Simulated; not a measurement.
# A computed series for InAgTe2: point defects

The parent structure is an 8-atom supercell of InAgTe₂ in the chalcopyrite structure (space group I-42d, No. 122; a = 6.5688 Å, c = 13.0031 Å) at its relaxed geometry.

One neutral defect a cell, atoms relaxed at fixed cell. Displacements are counted after taking out the common shift of the atoms.

The values are results of an electronic-structure code, PBE, PAW, cutoff 420 eV, spin-orbit coupling left out, not measurements.

| case | pressure | largest displacement of a host atom from its site in the perfect cell |
|---|---|---|
| perfect supercell | 0.0 GPa | – |
| Ag interstitial (started 2.66 Å from the nearest host atom) | 2.4 GPa | ___ |
| Ag interstitial (started 2.81 Å from the nearest host atom) | 2.4 GPa | 0.43 Å |
| In interstitial (started 2.66 Å from the nearest host atom), unshaken start | 5.3 GPa | 0.09 Å |
| Li interstitial (started 2.81 Å from the nearest host atom), symmetric start | 2.6 GPa | 0.10 Å |

Some entries are withheld; estimate them.


- Ag interstitial (started 2.66 Å from the nearest host atom), largest displacement of a host atom from its site in the perfect cell: 0.16 Å

In so small a cell the defect repeats every few ångströms: this is an ordered compound, not a dilute defect. A case with no gap was solved on a k-mesh chosen for an insulator, which is coarse for it. The Li interstitial kept its site's symmetry and may sit on a saddle; the In interstitial started unshaken on a site without symmetry, and the Ag interstitials started slightly shaken. The final runs are not spin-polarised.
